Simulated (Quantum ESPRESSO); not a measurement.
Output of a Quantum ESPRESSO run (abridged):

```
     Message from routine setup:
     using ibrav=0 with symmetry is DISCOURAGED, use correct ibrav instead
     G-vector sticks info
     --------------------
     sticks:   dense  smooth     PW     G-vecs:    dense   smooth      PW
     Sum        1741     869    261                59623    21129    3481

     bravais-lattice index     =            0
     lattice parameter (alat)  =       7.3643  a.u.
     unit-cell volume          =     441.2149 (a.u.)^3
     number of atoms/cell      =            5
     number of atomic types    =            3
     number of electrons       =        44.00
     number of Kohn-Sham states=           26
     kinetic-energy cutoff     =      50.0000  Ry
     charge density cutoff     =     400.0000  Ry
     scf convergence threshold =      1.0E-09
     mixing beta               =       0.7000
     number of iterations used =            8  plain     mixing
     Exchange-correlation= SLA  PZ   NOGX NOGC
                           (   1   1   0   0   0   0   0)

     crystal axes: (cart. coord. in units of alat)
               a(1) = (   1.000000   0.000000   0.000000 )
               a(2) = (   0.000000   1.000000   0.000000 )
               a(3) = (   0.000000   0.000000   1.104739 )

     reciprocal axes: (cart. coord. in units 2 pi/alat)
               b(1) = (  1.000000  0.000000  0.000000 )
               b(2) = (  0.000000  1.000000  0.000000 )
               b(3) = (  0.000000  0.000000  0.905191 )

     ./ti_lda_v1.4.uspp.F.UPF
     Pseudo is Ultrasoft + core correction, Zval = 12.0
     Using radial grid of  851 points,  6 beta functions with:
     Q(r) pseudized with  6 coefficients,  rinner =    1.000   1.000   1.000
                                                       1.000   1.000

     ./pb_lda_v1.uspp.F.UPF
     Pseudo is Ultrasoft + core correction, Zval = 14.0
     Using radial grid of  899 points,  6 beta functions with:
     Q(r) pseudized with  6 coefficients,  rinner =    1.000   1.000   1.000
                                                       1.000   1.000

     ./o_lda_v1.2.uspp.F.UPF
     Pseudo is Ultrasoft + core correction, Zval =  6.0
     Using radial grid of  737 points,  5 beta functions with:
     Q(r) pseudized with  8 coefficients,  rinner =    0.900   0.900   0.900
                                                       0.900   0.900

     atomic species   valence    mass     pseudopotential
     Ti               12.00    47.86700     Ti( 1.00)
     Pb               14.00   207.20000     Pb( 1.00)
     O                 6.00    15.99900     O ( 1.00)

      8 Sym. Ops. (no inversion) found

   Cartesian axes

     site n.     atom                  positions (alat units)
         1        Ti     tau(   1) = (   0.5000000   0.5000000   0.6435216  )
         2        Pb     tau(   2) = (   0.0000000   0.0000000   0.1365347  )
         3        O      tau(   3) = (   0.0000000   0.5000000   0.5459179  )
         4        O      tau(   4) = (   0.5000000   0.0000000   0.5459179  )
         5        O      tau(   5) = (   0.5000000   0.5000000   1.1000771  )

     number of k points=    60
                       cart. coord. in units 2pi/alat
        k(    1) = (   0.0555556   0.0555556   0.0565744), wk =   0.0246914
        k(    2) = (   0.0555556   0.0555556   0.1697233), wk =   0.0246914
        k(    3) = (   0.0555556   0.0555556   0.2828722), wk =   0.0246914
   [... 57 lines left out ...]

     Dense  grid:    59623 G-vectors     FFT dimensions: (  48,  48,  54)

     Smooth grid:    21129 G-vectors     FFT dimensions: (  36,  36,  40)

     Initial potential from superposition of free atoms

     starting charge      42.9982, renormalised to      44.0000

     negative rho (up, down):  1.719E-02 0.000E+00

     Self-consistent Calculation

     iteration #  1     ecut=    50.00 Ry     beta= 0.70
     Davidson diagonalization with overlap
     ethr =  1.00E-02,  avg # of iterations =  2.0

     negative rho (up, down):  1.449E-02 0.000E+00

     total energy              =    -380.10938461 Ry
     estimated scf accuracy    <       0.96307791 Ry

     iteration #  2     ecut=    50.00 Ry     beta= 0.70
     Davidson diagonalization with overlap
     ethr =  2.19E-03,  avg # of iterations =  4.2

     negative rho (up, down):  1.485E-02 0.000E+00

     total energy              =    -379.81436265 Ry
     estimated scf accuracy    <       3.45093377 Ry

     iteration #  3     ecut=    50.00 Ry     beta= 0.70
     Davidson diagonalization with overlap
     ethr =  2.19E-03,  avg # of iterations =  5.2

     negative rho (up, down):  1.561E-02 0.000E+00

     total energy              =    -380.51919258 Ry
     estimated scf accuracy    <       0.43157136 Ry

   [... 9 blocks of this kind left out ...]

     iteration # 13     ecut=    50.00 Ry     beta= 0.70
     Davidson diagonalization with overlap
     ethr =  1.42E-11,  avg # of iterations =  6.9

     negative rho (up, down):  1.579E-02 0.000E+00

     total energy              =    -380.56567790 Ry
     estimated scf accuracy    <          2.4E-09 Ry

     iteration # 14     ecut=    50.00 Ry     beta= 0.70
     Davidson diagonalization with overlap
     ethr =  5.46E-12,  avg # of iterations =  2.5

     negative rho (up, down):  1.579E-02 0.000E+00

     End of self-consistent calculation

          k = 0.0556 0.0556 0.0566 (  2631 PWs)   bands (ev):

   -46.5570 -23.2408 -23.1148 -23.1147  -8.0506  -7.0818  -6.8048  -5.7770
    -5.7762  -5.7339  -5.6317  -5.4960   3.1653   5.7198   5.7207   6.2331
     7.1565   7.3136   7.6729   7.7173   8.1705   8.3035  11.4177  12.5107
    12.5812  14.0395

          k = 0.0556 0.0556 0.1697 (  2647 PWs)   bands (ev):

   -46.5570 -23.2464 -23.1145 -23.1145  -7.9747  -7.0635  -6.7955  -5.7821
    -5.7783  -5.7336  -5.6340  -5.5174   2.8382   5.6936   5.6977   6.4380
     7.1397   7.1956   7.6935   7.7096   8.2405   8.3176  11.4145  12.6701
    12.7484  14.0418

   [... 58 blocks of this kind left out ...]

     highest occupied, lowest unoccupied level (ev):     9.5163   11.4035

!    total energy              =    -380.56567790 Ry
     estimated scf accuracy    <          2.5E-10 Ry

     The total energy is the sum of the following terms:
     one-electron contribution =     -93.57191159 Ry
     hartree contribution      =      74.73111627 Ry
     xc contribution           =    -102.46626031 Ry
     ewald contribution        =    -259.25862227 Ry

     convergence has been achieved in  14 iterations

     negative rho (up, down):  1.579E-02 0.000E+00

     Forces acting on atoms (cartesian axes, Ry/au):

     atom    1 type  1   force =     0.00000000    0.00000000    0.01063894
     atom    2 type  2   force =     0.00000000    0.00000000    0.01323910
     atom    3 type  3   force =     0.00000000    0.00000000   -0.00115193
     atom    4 type  3   force =     0.00000000    0.00000000   -0.00115193
     atom    5 type  3   force =     0.00000000    0.00000000   -0.02157418

     Total force =     0.027506     Total SCF correction =     0.000096

     negative rho (up, down):  1.579E-02 0.000E+00
          total   stress  (Ry/bohr**3)                   (kbar)     P=      -92.57
  -0.00064059   0.00000000   0.00000000          -94.23        0.00        0.00
   0.00000000  -0.00064059   0.00000000            0.00      -94.23        0.00
   0.00000000   0.00000000  -0.00060675            0.00        0.00      -89.26

   JOB DONE.
```

Question: What input produced this log?

Answer: Other spellings and defaults could give the same log, and not every line can be read from it. The input that was run (DFT, LDA (PZ), plane waves, GBRV 1.5 ultrasoft (LDA) pseudopotentials):

```fortran
&CONTROL
 calculation = 'scf',
 prefix = 'TiPbO3',
 outdir = './tmp/',
 pseudo_dir = './',
 tprnfor = .true.,
 tstress = .true.,
/
&SYSTEM
 ibrav = 0,
 nat = 5,
 ntyp = 3,
 ecutwfc = 50,
 ecutrho = 400,
 occupations = 'fixed',
 nbnd = 26,
/
&ELECTRONS
 conv_thr = 1.0d-9,
 mixing_beta = 0.7,
/
ATOMIC_SPECIES
Ti    47.8670  ti_lda_v1.4.uspp.F.UPF
Pb   207.2000  pb_lda_v1.uspp.F.UPF
O     15.9990  o_lda_v1.2.uspp.F.UPF
CELL_PARAMETERS {angstrom}
   3.89700800     0.00000000     0.00000000
   0.00000000     3.89700800     0.00000000
   0.00000000     0.00000000     4.30517700
ATOMIC_POSITIONS {angstrom}
Ti    1.94850400    1.94850400    2.50780865
Pb    0.00000000    0.00000000    0.53207682
O     0.00000000    1.94850400    2.12744627
O     1.94850400    0.00000000    2.12744627
O     1.94850400    1.94850400    4.28700915
K_POINTS {automatic}
9 9 8  1 1 1
```

The starting cell comes from a database of computed structures (which also holds hypothetical and non-ambient phases and stackings), without a prior relaxation at this level. Its lattice was rescaled by a random factor within 2.5 % of one. Spin-orbit coupling is off. With a pressure of about -9 GPa the cell is away from its equilibrium volume at this level. The shifted mesh does not hold Γ, so a gap read on it misses any band edge there.
